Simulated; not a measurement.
Base system: K2S in the anti-fluorite structure (space group Fm-3m, No. 225; a = 7.462 Å). Axes: x, y, z lie along the cube axes.

Level of theory: PBE, PAW, 420 eV (no spin-orbit coupling).

For the base:

| Item | Result |
|---|---|
| Pressure | 0.1 kbar |
| Valley order | Γ 2.32 eV; X along ⟨100⟩ 3.50 eV |

The change: the cell is stretched by 1.00 % along z with no lateral relaxation; the atoms relax in the strained cell.

What does the calculation give for the pressure after the change?

The pressure (mean of the normal stresses, compression positive) falls by 1.8 kbar, from 0.1 kbar to -1.7 kbar.

How does this affect the valley order?

The valley order (the lowest conduction-band minima on the path, energy above the VBM, named in the base's zone) becomes Γ 2.29 eV; X along [001] 3.48 eV; X along [100] 3.50 eV (base: Γ 2.32 eV; X along ⟨100⟩ 3.50 eV).

The levels and masses belong to the bands next to the band gap. Stability against distortions was not tested.
